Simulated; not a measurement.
Structure of molten Al28O42Ag (periodic cell): The frame is taken from the liquid, at a set temperature of 3000 K (mean kinetic temperature of the stretch 2935 K), run with the CHGNet potential and a short-range wall. O atoms were pushed apart under 1.9 Å during the dynamics, to hinder bonds among them. The volume is set by the preparation, not predicted. It is a model cell: composition and starting density were chosen by hand, and all elements were melted together. Levels lie close to the Fermi energy in this frame, and no moments were tried. The stretch lasted under a few ps.

```
AgAl28O42
1.0
    9.21129     0.00000     0.00000
    0.00000     9.21129     0.00000
    0.00000     0.00000     9.21129
Al O Ag
28 42 1
Direct
  0.53286   0.15304   0.99026
  0.90453   0.60558   0.48420
  0.49479   0.90829   0.84476
  0.23583   0.05601   0.13592
  0.28691   0.74277   0.58032
  0.32367   0.61437   0.28608
  0.09885   0.32622   0.99099
  0.69531   0.61297   0.25136
  0.76174   0.01417   0.65665
  0.11265   0.85115   0.92818
  0.80143   0.69378   0.89462
  0.15360   0.30333   0.30654
  0.73061   0.92329   0.01564
  0.52393   0.61542   0.99501
  0.01336   0.90573   0.59972
  0.66470   0.29978   0.48858
  0.00660   0.81300   0.29248
  0.56582   0.56488   0.64428
  0.59226   0.79552   0.49773
  0.89133   0.11735   0.25252
  0.26249   0.59542   0.84806
  0.58883   0.01228   0.27728
  0.02444   0.55270   0.75057
  0.98291   0.26910   0.64667
  0.23001   0.09779   0.75804
  0.29263   0.40593   0.58426
  0.74487   0.30874   0.89432
  0.36504   0.09033   0.43839
  0.39416   0.46936   0.86050
  0.65804   0.04849   0.86299
  0.70093   0.51148   0.80942
  0.93862   0.59485   0.29766
  0.71901   0.66981   0.60570
  0.28203   0.12995   0.28644
  0.48334   0.74741   0.67487
  0.12796   0.73955   0.78353
  0.60138   0.30556   0.97140
  0.60904   0.98706   0.56334
  0.69970   0.77786   0.33035
  0.96627   0.06698   0.67117
  0.73909   0.03842   0.15804
  0.08305   0.55926   0.94002
  0.35232   0.76650   0.92107
  0.62428   0.79225   0.93408
  0.47137   0.01792   0.08991
  0.15283   0.84038   0.16515
  0.97929   0.96803   0.38460
  0.13263   0.29525   0.78638
  0.25635   0.22214   0.56902
  0.05176   0.18317   0.15759
  0.25129   0.47221   0.38069
  0.88161   0.82993   0.01439
  0.99279   0.25526   0.40837
  0.24926   0.25769   0.07520
  0.87596   0.83590   0.71320
  0.48680   0.41215   0.55625
  0.06309   0.75254   0.47326
  0.45864   0.92910   0.36393
  0.76863   0.57501   0.05659
  0.17866   0.03970   0.96412
  0.72302   0.44821   0.43085
  0.43207   0.08499   0.80261
  0.23623   0.57995   0.64675
  0.73676   0.23414   0.65654
  0.24028   0.95575   0.62438
  0.92282   0.28253   0.96753
  0.00968   0.46156   0.59509
  0.39774   0.69515   0.43353
  0.45797   0.56169   0.15946
  0.61142   0.17343   0.37374
  0.86810   0.39393   0.19969
```

Method: PBE, scalar-relativistic without spin-orbit coupling (plane waves to 420 eV, PAW). Sampling: the zone centre alone; Fermi-Dirac width 0.1 eV; no spin polarisation, though the count of electrons is odd. One k-point is coarse where levels lie close to the Fermi energy, as here: forces can move by some tenths of an eV/Å on a denser mesh.

Q: What static pressure (without the ions' kinetic part) does the frame have on this sampling and cutoff?

A: 4.87 GPa

Q: Give the DFT forces beside those of the CHGNet potential, and the mean absolute difference of the components.

A: 
```
atom     Fx     Fy     Fz  Fx CHGNet  Fy CHGNet  Fz CHGNet
----  -----  -----  -----  ---------  ---------  ---------
Al1   -4.02  -2.46  -3.50      -3.84      -2.73      -3.34
Al2   -1.33  -1.44   0.80      -1.15      -1.10       0.93
Al3   -2.24  -1.04  -1.54      -2.27      -0.95      -1.49
Al4   -0.54  -0.60  -2.37      -0.76      -0.96      -2.33
Al5    0.36   3.55   0.48       0.21       3.29       0.53
Al6    0.86  -0.19  -1.07       0.65       0.24      -1.63
Al7    1.21  -0.23  -1.36       1.37       0.10      -1.34
Al8    1.60  -2.85  -1.24       1.61      -2.64      -1.25
Al9    0.74   2.00   3.45       0.58       1.58       3.09
Al10   0.48   1.10   4.73       0.54       1.15       4.51
Al11  -0.26  -2.26  -0.94      -0.09      -2.10      -1.20
Al12   0.60  -1.80  -0.94       0.73      -1.64      -0.83
Al13  -0.92   3.26  -1.56      -1.38       3.22      -1.47
Al14  -0.94  -1.58  -3.33      -0.73      -1.23      -3.35
Al15   2.83  -1.75  -2.41       2.55      -2.05      -2.49
Al16  -3.07  -2.28   3.83      -2.86      -2.71       3.77
Al17   1.33  -2.99  -1.38       1.41      -2.66      -1.67
Al18   0.88  -1.88   2.98       0.77      -1.71       2.72
Al19  -1.17   2.14   0.33      -0.95       1.72       0.38
Al20   3.30   0.40   2.37       3.19      -0.28       2.09
Al21   1.36   2.24   1.42       0.76       1.78       1.26
Al22   0.40   0.83  -1.76       0.75       0.81      -1.64
Al23   0.76   2.19   2.57       0.87       2.42       2.47
Al24  -0.27  -1.51  -2.03      -0.11      -1.18      -1.76
Al25   2.24   2.18   0.92       2.01       1.93       1.24
Al26   1.61   0.45  -0.95       1.37       0.85      -0.87
Al27   7.73   2.68  -5.93       8.28       2.68      -5.84
Al28   0.87  -1.55   3.78       1.08      -1.24       3.81
O29    1.89   1.41   0.61       1.48       1.57       0.15
O30    3.86  -2.11   1.69       3.90      -2.16       1.75
O31    0.33   0.28   0.10       0.39       0.31       0.10
O32   -0.54   2.90  -0.19      -0.67       2.55       0.06
O33    1.28   0.48  -4.19       1.36       0.35      -3.69
O34   -0.28   2.77   4.52      -0.09       2.72       4.48
O35   -1.35   0.66  -0.12      -1.38       0.55      -0.20
O36   -1.77   1.46  -2.17      -1.42       0.88      -2.42
O37   -4.76   3.80   4.86      -4.92       3.52       5.02
O38    0.67  -2.43   0.15       0.49      -2.46      -0.30
O39   -0.59   1.38  -0.03      -0.41       1.58       0.28
O40   -0.40   3.80   0.44      -0.36       4.02       0.35
O41    1.11   0.97   1.74       1.00       1.11       1.41
O42    0.46  -3.36   0.37       0.36      -3.41      -0.14
O43    0.47  -0.41   0.70       0.66      -0.11       0.74
O44   -0.34  -2.59   0.34      -0.27      -2.38       0.33
O45   -0.45  -1.79   2.38      -0.38      -1.57       2.58
O46   -0.02   0.08  -0.45       0.12      -0.04      -0.54
O47   -2.99   3.00  -0.65      -2.88       3.14      -0.31
O48   -0.57  -0.64  -0.30      -0.66      -0.59      -0.34
O49    1.10  -1.58  -1.24       0.87      -1.88      -1.22
O50   -2.86  -1.36   2.18      -2.36      -0.98       2.16
O51   -2.12  -3.39  -0.66      -1.96      -3.66      -0.36
O52    4.32  -0.92  -0.89       4.28      -1.21      -0.92
O53   -0.87   0.08   1.12      -0.74       0.27       1.24
O54    3.37   3.06  -0.41       2.39       2.89      -0.01
O55   -1.22   0.13   0.90      -1.57       0.13       1.06
O56    0.15  -0.06   0.73      -0.01       0.00       0.87
O57    0.46  -1.42   2.51       0.57      -1.44       2.42
O58   -2.61  -0.11   1.74      -2.51      -0.36       1.68
O59   -3.03   1.22   2.06      -2.79       1.07       1.81
O60   -1.91  -3.39  -6.38      -1.59      -3.50      -6.24
O61    3.23   6.94  -4.02       3.19       6.69      -3.37
O62   -3.70   0.49   0.58      -3.48       0.37       0.73
O63    0.12  -3.37   1.24      -0.19      -2.84       1.41
O64    2.65   0.01   0.83       2.66       0.08       0.70
O65   -1.05  -2.35  -1.50      -0.88      -1.93      -1.74
O66   -4.72   0.59  -2.15      -4.80       0.41      -1.78
O67   -2.65  -0.25  -1.41      -2.43      -0.44      -1.51
O68    0.72   0.09   0.21       1.13       0.40       0.21
O69    1.03   1.13   1.76       0.65       0.99       1.85
O70   -0.94  -0.64  -2.03      -1.14      -0.70      -2.07
Ag71   0.10  -1.17  -0.29      -0.18      -0.57      -0.52
```
(forces in eV/Å)
Mean absolute difference 0.201 eV/Å against an r.m.s. DFT component of 2.16 eV/Å.
